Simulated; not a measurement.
## HgTe under a change: uniaxial strain ε_zz = +0.50 %

Base system: HgTe in the zinc blende structure (space group F-43m, No. 216; a = 6.5728 Å). Axes: x, y, z lie along the cube axes.

Perturbation: the cell is stretched by 0.50 % along z with no lateral relaxation; the atoms relax in the strained cell.

Calculations: r2SCAN (PAW, without spin-orbit coupling). Settings: 12×12×12 k-points, 0.05 eV Fermi–Dirac smearing.

```csv
quantity,base,changed,shift
volume per atom,35.49 Å³,35.67 Å³,+0.18 Å³
space group,F-43m (No. 216),I-4m2 (No. 119),–
shortest interatomic distance,284.6 pm,285.1 pm,+0.5 pm
energy relative to the base (free energy F),0 meV/atom,+0.1 meV/atom,+0.1 meV/atom
"pressure (mean of the normal stresses, compression positive)",0.0 GPa,-0.2 GPa,-0.2 GPa
band gap,zero,zero,–
"stress (xx, yy, zz, yz, xz, xy; compression positive) (rough)",–,"(-0.2, -0.2, -0.3, 0.0, 0.0, 0.0) GPa",–
```

Final structure:

```
CELL_PARAMETERS angstrom
      0.00000     3.28639     3.30283
      3.28639     0.00000     3.30283
      3.28639     3.28639     0.00000
ATOMIC_POSITIONS crystal
  Hg 0.00000 0.00000 0.00000
  Te 0.25000 0.25000 0.25000
```

Cost of the whole job for the changed cell (relaxation, final SCF and bands): very roughly 40 core-seconds.

Without a gap, meshes like the base's 12×12×12 leave anisotropic stresses uncertain by several tenths of a GPa, and small strain energies with them. Spin-orbit coupling, missing from the scalar runs, can matter with Hg and Te. Stability against distortions was not tested. All final runs are without spin polarisation. The zero or small gap of HgTe can change with the level of theory.
